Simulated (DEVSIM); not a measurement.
Device: Al/ZrO2/SiO2/p-Si capacitor, at 250 K.

```
layer (left to right)  material  thickness (nm)  Na (cm⁻³)
---------------------  --------  --------------  ---------
1                          ZrO2            22.0          -
2                          SiO2           0.560          -
3                            Si            9600     3.6e15
```

Metal gate on the left, work function 4.1 eV. Fixed charge at the semiconductor interface 1.9e12 cm⁻² (in units of +e); interface traps 3.5e12 cm⁻² eV⁻¹, uniform in energy, neutral level at 0.5 of the gap above the valence band.

Constants are typed, rounded textbook-type inputs, not results; the design itself was drawn at random and stands for no fabricated device. Values at 300 K; Nc and Nv go as T^1.5, mobilities as T to minus their exponent, the gap by Varshni's rule with the affinity fixed.

| parameter | ZrO2 | SiO2 | Si |
|---|---|---|---|
| gap (eV) | 5.7 | 9 | 1.124 |
| affinity (eV) | 2.6 | 0.9 | 4.05 |
| permittivity | 25 | 3.9 | 11.7 |
| Nc (cm⁻³) | - | - | 2.86e19 |
| Nv (cm⁻³) | - | - | 3.1e19 |
| Varshni α (eV/K) | - | - | 0.000473 |
| Varshni β (K) | - | - | 636 |

Model (solved in DEVSIM): 1D Poisson equation in equilibrium, Boltzmann statistics, complete ionisation; no quantum confinement or tunnelling. Metal contacts follow the ideal Schottky-Mott rule: no Fermi-level pinning, no interface dipoles.

The interface trap density was swept, all else fixed.

```
interface trap density (cm^-2 eV^-1)  threshold voltage (band bending 2φF) (V)  flat-band voltage (V)  minimum of the low-frequency capacitance (μF/cm²)
------------------------------------  ----------------------------------------  ---------------------  -------------------------------------------------
0                                                                        -0.46                  -1.25                                             0.0218
1e10                                                                     -0.45                  -1.25                                             0.0234
1e11                                                                     -0.45                  -1.26                                             0.0369
3e11                                                                     -0.43                  -1.27                                             0.0650
1e12                                                                     -0.38                  -1.32                                              0.150
2e12                                                                     -0.31                  -1.39                                              0.245
3.5e12                                                                   -0.21                  -1.49                                              0.348
```

From the first row to the last the threshold voltage (band bending 2φF) goes from -0.46 to -0.21. From the first row to the last the flat-band voltage goes from -1.25 to -1.49.
